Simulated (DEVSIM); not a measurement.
Device: Mo/Ta2O5/p-Si capacitor, at 300 K.

Layer 1 from the left is Ta2O5, thickness (nm) 2.10. Layer 2 from the left is Si, thickness (nm) 1000, Na (cm⁻³) 3.3e17.

Metal gate on the left, work function 4.6 eV. Fixed charge at the semiconductor interface 1e11 cm⁻² (in units of +e); interface traps 3.3e10 cm⁻² eV⁻¹, uniform in energy, neutral level at 0.7 of the gap above the valence band.

Constants are typed, rounded textbook-type inputs, not results; the design itself was drawn at random and stands for no fabricated device. Values at 300 K.

Ta2O5: gap (eV) 4.4, affinity (eV) 3.3, permittivity 24. Si: gap (eV) 1.124, affinity (eV) 4.05, permittivity 11.7, Nc (cm⁻³) 2.86e19, Nv (cm⁻³) 3.1e19.

Model (solved in DEVSIM): 1D Poisson equation in equilibrium, Boltzmann statistics, complete ionisation; no quantum confinement or tunnelling. Metal contacts follow the ideal Schottky-Mott rule: no Fermi-level pinning, no interface dipoles.

Q: What does the simulation give for the flat-band voltage, the minimum of the low-frequency capacitance?

A: flat-band voltage -0.46 V; minimum of the low-frequency capacitance 0.199 μF/cm².
